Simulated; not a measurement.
## Generalised stacking-fault line: Li2O (antifluorite), {110} plane, cut in the gap of 1.64 Å between LiLiO and LiLiO layers, slip along 1/2<110>

All values below come from PBE (plane waves to 420 eV, PAW).

One fault in a tilted periodic cell of 10 layers (16.356 Å high, held); atoms relax along the normal alone, which with the held height raises the peaks somewhat. Slip vector 3.271 Å long. k-points: Γ-centred 6×8×2 mesh; occupations: Fermi-Dirac, 0.050 eV; spin polarisation not allowed. Spin-orbit coupling is left out.

```json
[
 {"fraction of slip": "0.000", "γ (mJ/m²)": "0"},
 {"fraction of slip": "0.083", "γ (mJ/m²)": "220"},
 {"fraction of slip": "0.167", "γ (mJ/m²)": "787"},
 {"fraction of slip": "0.250", "γ (mJ/m²)": "1453"},
 {"fraction of slip": "0.333", "γ (mJ/m²)": "1968"},
 {"fraction of slip": "0.417", "γ (mJ/m²)": "2266"},
 {"fraction of slip": "0.500", "γ (mJ/m²)": "2362"},
 {"fraction of slip": "0.583", "γ (mJ/m²)": "2266"},
 {"fraction of slip": "0.667", "γ (mJ/m²)": "1969"},
 {"fraction of slip": "0.750", "γ (mJ/m²)": "1453"},
 {"fraction of slip": "0.833", "γ (mJ/m²)": "787"},
 {"fraction of slip": "0.917", "γ (mJ/m²)": "220"}
]
```

```
Property                                                                                             Value
--------------------------------------------------------------------------  ------------------------------
highest fault energy on the line                                            2360 mJ/m² at 0.50 of the slip
inner minima (faults that can rest on this line)                               none on the points computed
steepest rise (ideal shear stress of rigid slip, from neighbouring points)                          24 GPa
pressure of the held cell at the peak                                                             2.61 GPa
```
